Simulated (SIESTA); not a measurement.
**How far to go with the SCF threshold: ZnS (R3m, 2 atoms in the cell)**

```
ZnS
1.0
    0.00000     2.71853     2.71853
    2.71853     0.00000     2.71853
    2.71853     2.71853     0.00000
Zn S
1 1
Cartesian
  0.02887   0.02887   0.02887
  1.35926   1.35926   1.35926
```

Level of theory: GGA PBE, numerical atomic orbitals TZP, PseudoDojo PBE standard norm-conserving potentials (rewritten from UPF to PSML) (SIESTA).

Base settings: XC.functional = GGA; XC.authors = PBE; potentials = PseudoDojo PBE standard; PAO.BasisSize = TZP; PAO.EnergyShift = 0.005 Ry; MeshCutoff = 300 Ry; kgrid.MonkhorstPack = 6 6 6; OccupationFunction = FD; ElectronicTemperature = 232.09 K; MaxSCFIterations = 150.

In this ladder: SCF.DM.Tolerance = default; SCF.DM.Converge = false; SCF.H.Converge = false; SCF.FreeE.Converge = true.

The mesh stays at the base's, so the ladder's end is converged at best in this setting alone.

Only quantities that move along the ladder and can be compared are tabulated.

The starting cell has typed, rounded lattice constants, without a prior relaxation at this level. Its lattice was rescaled by up to half a per cent. One atom was moved a little off its site on purpose. Values carry the incompleteness of an atom-centred basis.

Steps (SCF.FreeE.Tolerance): 1.0E-01 eV; 1.0E-02 eV; 1.0E-03 eV; 1.0E-04 eV; 1.0E-05 eV; 1.0E-06 eV; 1.0E-07 eV; 1.0E-08 eV; 1.0E-10 eV; 1.0E-12 eV.

Task: What is the coarsest SCF.FreeE.Tolerance that holds the pressure within 0.1 GPa of the last step, with all finer ones?

Result: 1.0E-03 eV; the step before is off by 0.79 GPa.

Task: What is the coarsest SCF.FreeE.Tolerance that holds the free energy within 2 meV/atom of the last step, with all finer ones?

Result: 1.0E-03 eV; the step before is off by 13 meV/atom.

Task: What is the coarsest SCF.FreeE.Tolerance that holds the forces within 0.005 eV/Å of the last step, with all finer ones?

Result: 1.0E-03 eV; the step before is off by 0.014 eV/Å.

```csv
SCF.FreeE.Tolerance,free energy less the last step's (meV/atom),pressure (GPa),largest difference of a force vector from the last step's (eV/Å),gap on the mesh (eV)
1.0E-01 eV,13.49,0.85,0.014,2.330
1.0E-02 eV,13.49,0.85,0.014,2.330
1.0E-03 eV,0.00,1.64,0.000,2.258
1.0E-04 eV,0.00,1.64,0.000,2.259
1.0E-05 eV,0.00,1.64,0.000,2.259
1.0E-06 eV,0.00,1.64,0.000,2.260
1.0E-07 eV,0.00,1.64,0.000,2.260
1.0E-08 eV,0.00,1.64,0.000,2.260
1.0E-10 eV,0.00,1.64,0.000,2.260
1.0E-12 eV,0.00,1.64,0.000,2.260
```

Two neighbours can agree and both be off: 1.0E-01 eV and 1.0E-02 eV differ by 0.00 meV/atom in the free energy, yet lie about 13 meV/atom from the last step.
